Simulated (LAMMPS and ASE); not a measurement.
Interatomic potentials scored against PBE, large cores on Se, Te, I, Au, Hg on 5 thermal frames of free sheet of monolayer 1H WSe2, 60 atoms, from DFT MD at 1500 K and 0 GPa (started from the crystal; by its diffusion the run was solid).

Reference: DFT, PBE, plane waves, the unnamed code's default PAW set, large cores on Se, Te, I, Au, Hg, run with the unnamed code at one k-point, whose own sampling error enters the misses (most for metals); rms force 1.32 eV/Å, static pressure 0.3 GPa (averaged over the whole cell, 16.4 Å high with its vacuum, so that pressures and their misses scale inversely with that height), which carries the basis error of a finite cutoff. Potentials ran in LAMMPS and ASE. The MPtrj networks were trained on PBE and PBE+U, and their training set holds relaxations of crystals, many of these compositions among them. Potentials trained on another functional, or fitted to measurement, also carry the gap between that and the reference.

- SevenNet-0: SevenNet-0, trained on MPtrj
- SevenNet-l3i5: SevenNet-l3i5, trained on MPtrj
- CHGNet r2SCAN: CHGNet transfer-learned on r2SCAN data
- CHGNet 0.3.0: CHGNet 0.3.0, trained on MPtrj (PBE and PBE+U)

| potential | force RMSE (eV/Å) | RMSE over rms force | force correlation | relative energy RMSE (meV/atom) | static pressure miss (GPa) |
|---|---|---|---|---|---|
| SevenNet-l3i5 | 0.40 | 0.31 | 0.97 | 3.2 | -0.2 |
| CHGNet 0.3.0 | 0.51 | 0.39 | 0.96 | 5.0 | -0.2 |
| SevenNet-0 | 0.54 | 0.41 | 0.94 | 5.3 | -0.3 |
| CHGNet r2SCAN | 0.69 | 0.52 | 0.93 | 6.2 | -1.1 |
